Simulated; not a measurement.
```yaml
crystal:
  lattice:
    - [3.40332, 1.96491, 2.76001]
    - [-3.40332, 1.96491, 2.76001]
    - [0.00000, -3.92982, 2.76001]
  atoms:
    - { symbol: Ag, position: [0.03752, 0.37335, 0.51838] }
    - { symbol: Ag, position: [0.51838, 0.03752, 0.37335] }
    - { symbol: Ag, position: [0.37335, 0.51838, 0.03752] }
    - { symbol: S, position: [0.54470, 0.54470, 0.54470] }
    - { symbol: I, position: [0.99003, 0.99003, 0.99003] }
```

Relaxed-ion tensors in this frame from DFT at the PBEsol level. Proper piezoelectric stress tensor e (C/m²):

```
-0.15   0.15   0.00   0.17  -0.14  -0.15
-0.15   0.15   0.00  -0.14  -0.17   0.15
 0.06   0.06   0.32   0.00   0.00   0.00
```

Stiffness C (GPa):

```
86.0  57.2  41.6   0.5  -0.3   0.0
57.2  86.0  41.6  -0.5   0.3   0.0
41.6  41.6  71.5   0.0   0.0   0.0
 0.5  -0.5   0.0   9.6   0.0   0.3
-0.3   0.3   0.0   0.0   9.6   0.5
 0.0   0.0   0.0   0.3   0.5  14.4
```

The cell is a database entry relaxed within its symmetry; it need not be the phase found at ambient conditions. Spin-orbit coupling is not included. Ag is the cation; S and I are the anions.

### Question
Obtain the piezoelectric strain tensor d.

### Answer
d = e S with S = C⁻¹, in pC/N:

```
 -5.7    5.7    0.0   18.6  -14.4  -10.3
 -5.2    5.2    0.0  -14.4  -18.6   11.4
 -1.3   -1.3    6.0    0.0    0.0    0.0
```
Away from Γ the polar cell without biaxial strain shows no imaginary mode on a 2×2×2 mesh.
